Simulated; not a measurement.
Faces of monoclinic ZrO2 in 1x1 cells, as slabs relaxed from ideal cuts; for each face the lowest of the symmetric, stoichiometric cuts and spin starts that were computed. The slabs keep the symmetry of their cuts; real faces may buckle, or reconstruct in larger cells. No spin-orbit coupling, no Hubbard U.

These are PBE (plane waves to 420 eV, PAW) values and carry that method's errors.

| face | cell area (Å²) | outermost plane spacing of the ideal cut, with nearly level planes taken as one (Å) | γ unrelaxed (J/m²) | γ relaxed (J/m²) | ionisation potential, top face (eV) |
|---|---|---|---|---|---|
| (001) | 27.20 | 0.66 | 1.87 | (withheld) | 7.04 |
| (010) | 27.52 | 0.68 | 3.34 | 2.19 | 3.46 |
| (011) | 38.69 | 0.16 | 1.94 | 1.30 | 6.05 |
| (10-1) | 35.74 | 0.60 | 1.75 | (withheld) | (withheld) |
| (100) | 28.19 | 1.08 | 1.91 | 1.41 | 7.43 |
| (101) (2 O–Zr bonds broke) | 42.34 | 0.24 | 2.15 | 1.36 | 6.07 |
| (11-1) | 45.10 | 0.39 | 1.34 | 0.92 | (withheld) |
| (110) | 39.40 | 0.16 | 1.74 | 1.18 | 5.93 |
| (111) | 50.49 | 0.23 | 1.37 | 1.09 | 6.84 |

Problem. What belongs in the gaps?

Solution. 
- (001), γ relaxed (J/m²): 1.25
- (10-1), γ relaxed (J/m²): 1.22
- (10-1), ionisation potential, top face (eV): 6.64
- (11-1), ionisation potential, top face (eV): 6.81
